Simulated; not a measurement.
# CsPbCl3 with two functionals, biaxial strain +0.36 %, plane normal [001], relaxed out of plane

Base system: CsPbCl3 in the cubic perovskite structure (space group Pm-3m, No. 221; a = 5.7356 Å). Axes: x, y, z lie along the cube axes.

(Cell as relaxed with PBE.)

Levels (PAW): PBE (420 eV, without spin-orbit coupling); r2SCAN (500 eV, no SOC).

Each level relaxes its own structure.

```json
[
 {"base": "volume per atom", "PBE": "37.74 Å³", "r2SCAN": "36.52 Å³"},
 {"base": "lattice parameter a", "PBE": "5.736 Å", "r2SCAN": "5.674 Å"},
 {"base": "band gap", "PBE": "2.21 eV", "r2SCAN": "2.46 eV"}
]
```

Now apply this change: tensile biaxial strain of 0.36 % in the plane normal to [001], as in epitaxy on a mismatched substrate; the out-of-plane cell vector and the atoms relax.

```csv
quantity,PBE,r2SCAN
out-of-plane strain,-0.12 %,___
shift of the gap caused by the change,+0.01 eV,___
shortest interatomic distance,2.864 Å,___
```

Problem. Predict the r2SCAN column.

Solution. 
- out-of-plane strain, r2SCAN: -0.10 %
- shift of the gap caused by the change, r2SCAN: +0.01 eV
- shortest interatomic distance, r2SCAN: 2.834 Å

PBE's shortest interatomic distance lies 0.0306 Å above r2SCAN's (1.1 %); the two agree on the shift of the gap caused by the change. Neither level is exact; r2SCAN is the comparison here, not a measurement.

With Pb present, leaving out spin-orbit coupling can change the band edges. Whether these cells are dynamically stable was not tested. Many cubic perovskites are stable only at high temperature; tilts and polar distortions were not tested. This is not the structure that CsPbCl3 has at room temperature and ambient pressure.
